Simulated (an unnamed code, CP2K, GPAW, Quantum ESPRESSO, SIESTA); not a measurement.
# Al2CdS4 (I-4, 7 atoms in the cell) computed with different codes at matched settings

Self-consistent single point.

```yaml
crystal:
  lattice:
    - [-2.79486, 2.79486, 5.08607]
    - [2.79486, -2.79486, 5.08607]
    - [2.79486, 2.79486, -5.08607]
  atoms:
    - { symbol: Al, position: [0.75000, 0.25000, 0.50000] }
    - { symbol: Al, position: [0.50000, 0.50000, 0.00000] }
    - { symbol: Cd, position: [0.00000, 0.00000, 0.00000] }
    - { symbol: S, position: [0.60110, 0.14559, 0.01519] }
    - { symbol: S, position: [0.85441, 0.86960, 0.45551] }
    - { symbol: S, position: [0.13040, 0.58591, 0.98481] }
    - { symbol: S, position: [0.41409, 0.39890, 0.54449] }
```

Shared settings, as the unnamed code writes them: kpoints.mp_grid.grid = 6 6 6; scf.occupations.method = fixed. Potentials and cutoffs stand in the table.

```
code                                                                                                                                 model  pressure (GPa)  largest force (eV/Å)  gap on the mesh (eV)       cutoff
----------------  ------------------------------------------------------------------------------------------------------------------------  --------------  --------------------  --------------------  -----------
unnamed                                                                                                LDA (PW92), PAW files made with PBE           -2.53                 0.201                 2.572       420 eV
Quantum ESPRESSO                                                                       LDA (PZ), GBRV 1.5 ultrasoft (LDA) pseudopotentials           -2.45                 0.181                 2.559        40 Ry
SIESTA            LDA PW92, numerical atomic orbitals DZP, PseudoDojo LDA standard norm-conserving potentials (rewritten from UPF to PSML)           -2.93                 0.382                 2.788  grid 400 Ry
GPAW                                                                         LDA (Perdew-Wang 92), GPAW PAW datasets LDA (gpaw-data 1.0.1)           -2.50                 0.233                 2.569       550 eV
CP2K                                                  LDA (Pade form), GPW, DZVP-MOLOPT-SR-GTH basis, GTH-PADE potentials (GTH_POTENTIALS)           -2.26                 0.066                 2.534  grid 500 Ry
```

Gaps are read on the mesh.

The spread over the programs that give each value: pressure within 0.67 GPa; largest force within 0.316 eV/Å; gap on the mesh within 0.254 eV.

SIESTA and CP2K use small atom-centred bases, whose incompleteness enters pressures, forces and empty levels differently from a plane-wave cutoff. The unnamed code's pressure is given at a fixed set of plane waves, as the other plane-wave codes print theirs. The same LDA comes in different parametrisations, which differ slightly. In the gap, SIESTA (by 0.219) lies more than 0.12 eV from the median of the plane-wave programs. In the force vectors, SIESTA (by 0.239) and CP2K (by 0.162) lie more than 0.08 eV/Å from the median of the plane-wave programs.

The starting cell comes from a database of computed structures (which also holds hypothetical and non-ambient phases and stackings), without a prior relaxation at this level.

Keys are those of the unnamed code.
